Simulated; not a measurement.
Consider a periodic stack without vacuum, rock-salt TaN (1 1 1) on corundum (0 0 1), one O vacancy in the substrate's second O layer from each interface (film strained to the substrate, started from cuts of the bulks and a machine-learned relaxation; slabs Al36O52 and N28Ta28, which can lie off the formulas): substrate slab Al36O52, film N28Ta28, surface cells [[-1, 1], [-2, -1]] and [[-3, 2], [-2, -1]], film strained by +0.8 and +0.8 %, outermost planes Al/Al and N/Ta as cut, which need not be the usual terminations and can put a slab off its formula. Its start:

```
CELL_PARAMETERS angstrom
      8.32900     0.00000     0.00144
      4.16450     7.21313     0.00216
     -2.77183    -1.99856    25.78286
ATOMIC_POSITIONS crystal
  Al 0.69732 0.69418 0.12886
  Al 0.36699 0.36329 0.12622
  Al 0.04039 0.00181 0.11994
  Al 0.68927 0.33832 0.05914
  Al 0.35362 0.00618 0.05412
  Al 0.01439 0.67254 0.05501
  Al 0.04185 0.36007 0.11363
  Al 0.69368 0.02204 0.11659
  Al 0.36715 0.68844 0.11545
  Al 0.67821 0.40245 0.20484
  Al 0.37021 0.05437 0.19911
  Al 0.03926 0.72373 0.19965
  O  0.46616 0.45557 0.08545
  O  0.12596 0.12481 0.08633
  O  0.79826 0.78512 0.08637
  O  0.80466 0.45653 0.09250
  O  0.46310 0.13702 0.08619
  O  0.14125 0.78937 0.08021
  O  0.60147 0.94001 0.16936
  O  0.26747 0.60603 0.16854
  O  0.22612 0.27791 0.16917
  O  0.90946 0.94303 0.16724
  O  0.57019 0.61232 0.17008
  O  0.93354 0.57402 0.17031
  O  0.59443 0.25260 0.16944
  O  0.25848 0.91717 0.16739
  O  0.14941 0.45423 0.08304
  O  0.81212 0.11654 0.08571
  O  0.48022 0.78563 0.08497
  Al 0.72155 0.42590 0.30558
  Al 0.39067 0.08829 0.30501
  Al 0.05887 0.75675 0.30583
  Al 0.04843 0.40725 0.22367
  Al 0.70755 0.05995 0.21908
  Al 0.36745 0.73666 0.21910
  Al 0.71820 0.75323 0.28660
  Al 0.38765 0.41522 0.28659
  Al 0.05125 0.08299 0.28583
  Al 0.06090 0.43424 0.36802
  Al 0.74262 0.10152 0.37218
  Al 0.39983 0.78300 0.37266
  O  0.81654 0.50515 0.25195
  O  0.47895 0.17688 0.25268
  O  0.14812 0.84293 0.25322
  O  0.81464 0.20480 0.25012
  O  0.47921 0.87161 0.25271
  O  0.15362 0.53992 0.25465
  O  0.62825 0.66472 0.33753
  O  0.29212 0.33499 0.33841
  O  0.95946 0.99801 0.33657
  O  0.93891 0.65891 0.33744
  O  0.60506 0.32403 0.33575
  O  0.26368 0.00133 0.33739
  O  0.95704 0.30049 0.33592
  O  0.62916 0.96889 0.33713
  O  0.29597 0.63420 0.34039
  O  0.50422 0.51497 0.25479
  O  0.16971 0.17897 0.25187
  O  0.84524 0.83908 0.25244
  Al 0.07091 0.47366 0.47814
  Al 0.73417 0.16198 0.47576
  Al 0.41577 0.82223 0.47470
  Al 0.73802 0.78448 0.39259
  Al 0.43558 0.43794 0.38722
  Al 0.06756 0.12106 0.39199
  Al 0.73951 0.48159 0.46772
  Al 0.41002 0.14929 0.46492
  Al 0.06755 0.83876 0.46763
  Al 0.76874 0.83432 0.53130
  Al 0.40820 0.51864 0.53340
  Al 0.08451 0.16203 0.53476
  O  0.83875 0.23675 0.42248
  O  0.50699 0.90199 0.42201
  O  0.17728 0.26794 0.42153
  O  0.85144 0.91944 0.42131
  O  0.51776 0.58884 0.42166
  O  0.63400 0.39358 0.50810
  O  0.30317 0.05795 0.50581
  O  0.98857 0.71080 0.50211
  O  0.95999 0.38403 0.50960
  O  0.63103 0.05357 0.50575
  O  0.29504 0.72556 0.50128
  O  0.64819 0.71106 0.50673
  O  0.30591 0.38462 0.50256
  O  0.96123 0.04852 0.50789
  O  0.88425 0.56115 0.42182
  O  0.53666 0.22978 0.42151
  O  0.19830 0.89984 0.42176
  N  0.85823 0.85189 0.60308
  N  0.45834 0.99199 0.61713
  N  0.74762 0.56301 0.62035
  N  0.33681 0.65793 0.60329
  N  0.60246 0.27594 0.61447
  N  0.17623 0.41711 0.61519
  N  0.04965 0.14135 0.60554
  N  0.82247 0.32448 0.70141
  N  0.35879 0.51077 0.70150
  N  0.68535 0.06646 0.70100
  N  0.23738 0.18588 0.70188
  N  0.50608 0.78992 0.70403
  N  0.09115 0.92283 0.69527
  N  0.96048 0.64395 0.70288
  N  0.74387 0.84091 0.79559
  N  0.31446 0.99050 0.79989
  N  0.59207 0.57802 0.79928
  N  0.15369 0.70354 0.79814
  N  0.44571 0.29427 0.80334
  N  0.00430 0.44111 0.79892
  N  0.85613 0.15101 0.79976
  N  0.65026 0.35439 0.89436
  N  0.23819 0.48897 0.89643
  N  0.49372 0.08378 0.89989
  N  0.10252 0.19910 0.90030
  N  0.36387 0.80819 0.89843
  N  0.94460 0.93967 0.90021
  N  0.79832 0.64467 0.89854
  Ta 0.85401 0.09221 0.64043
  Ta 0.42292 0.23737 0.65373
  Ta 0.69896 0.81325 0.65375
  Ta 0.28002 0.93493 0.64531
  Ta 0.56717 0.51780 0.65440
  Ta 0.12633 0.66844 0.64238
  Ta 0.99535 0.38530 0.65354
  Ta 0.76665 0.59696 0.74707
  Ta 0.32513 0.75012 0.75075
  Ta 0.61288 0.33181 0.74972
  Ta 0.20448 0.44118 0.74937
  Ta 0.48850 0.04350 0.75187
  Ta 0.05811 0.17346 0.75456
  Ta 0.91689 0.89905 0.74902
  Ta 0.69111 0.09397 0.84756
  Ta 0.25284 0.25040 0.84451
  Ta 0.55756 0.82932 0.84857
  Ta 0.11614 0.96555 0.84460
  Ta 0.40665 0.55344 0.84693
  Ta 0.98194 0.68397 0.85112
  Ta 0.84569 0.38540 0.84950
  Ta 0.61503 0.60756 0.93871
  Ta 0.19830 0.74298 0.93852
  Ta 0.47952 0.32095 0.94179
  Ta 0.04368 0.46204 0.93993
  Ta 0.33704 0.03285 0.95211
  Ta 0.89999 0.19013 0.94122
  Ta 0.75236 0.90149 0.93955
```

The start was prepared with a machine-learned potential, and the result is one local minimum, with the in-plane cell held and forces under 0.04 eV/Å; the film can end far from its bulk form.

All values below come from PBE (plane waves to 420 eV, PAW). Spin–orbit coupling is left out; the runs are not spin-polarised; PBE gaps are too small against experiment. Its k-point mesh 4×4×1, Fermi–Dirac width 0.05 eV.

Task: Predict the relaxed interface.

Result: With the in-plane cell held, the interface area stays at 60.1 Å², and the period relaxes to 25.10 Å. The heights between the nearest atoms of the two slabs at the two interfaces is 1.64 and 1.94 Å. The Al–Ta contacts across the interfaces within 1.22 times the sum of covalent radii is 15, mean 3.18 Å and the O–Ta contacts across the interfaces within 1.22 times the sum of covalent radii comes out as 3, mean 2.49 Å. The Al–N contacts across the interfaces within 1.22 times the sum of covalent radii is 3, mean 2.02 Å.
